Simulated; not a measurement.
A 53-atom cell of Si vacancy in tetragonal WSi2, charge 0, off equilibrium (a step of a relaxation). These are PBE, PAW (plane waves to 420 eV) values and carry that method's errors. 4×4×4 shifted k-points, no spin polarisation. The relaxation began from host sites. No random moves were made, so the site's symmetry is held.

```
53
Lattice="9.688 0.000 0.000 0.000 9.688 0.000 0.000 0.000 7.868" Properties=species:S:1:pos:R:3 pbc="T T T"
W      0.000     0.000     0.000
W      1.615     1.615     3.934
Si     0.000     0.000     5.235
Si     1.615     1.615     1.301
Si     1.615     1.615     6.566
W      0.000     3.229     0.000
W      1.615     4.844     3.934
Si     0.000     3.229     2.632
Si     0.000     3.229     5.235
Si     1.615     4.844     1.301
Si     1.615     4.844     6.566
W      0.000     6.458     0.000
W      1.615     8.073     3.934
Si     0.000     6.458     2.632
Si     0.000     6.458     5.235
Si     1.615     8.073     1.301
Si     1.615     8.073     6.566
W      3.229     0.000     0.000
W      4.844     1.615     3.934
Si     3.229     0.000     2.632
Si     3.229     0.000     5.235
Si     4.844     1.615     1.301
Si     4.844     1.615     6.566
W      3.229     3.229     0.000
W      4.844     4.844     3.934
Si     3.229     3.229     2.632
Si     3.229     3.229     5.235
Si     4.844     4.844     1.301
Si     4.844     4.844     6.566
W      3.229     6.458     0.000
W      4.844     8.073     3.934
Si     3.229     6.458     2.632
Si     3.229     6.458     5.235
Si     4.844     8.073     1.301
Si     4.844     8.073     6.566
W      6.458     0.000     0.000
W      8.073     1.615     3.934
Si     6.458     0.000     2.632
Si     6.458     0.000     5.235
Si     8.073     1.615     1.301
Si     8.073     1.615     6.566
W      6.458     3.229     0.000
W      8.073     4.844     3.934
Si     6.458     3.229     2.632
Si     6.458     3.229     5.235
Si     8.073     4.844     1.301
Si     8.073     4.844     6.566
W      6.458     6.458     0.000
W      8.073     8.073     3.934
Si     6.458     6.458     2.632
Si     6.458     6.458     5.235
Si     8.073     8.073     1.301
Si     8.073     8.073     6.566
```

Question: Which atoms (counted from 1) feel the largest forces, and how much energy is released by the end of this relaxation?

Answer: 
```csv
atom,Fx,Fy,Fz,size (eV/Å)
W2,0.75,0.75,0.38,1.13
W13,0.75,-0.75,0.38,1.13
W49,-0.75,-0.75,0.38,1.13
W37,-0.75,0.75,0.38,1.13
```
Relaxation lowers the energy by 0.65 eV.
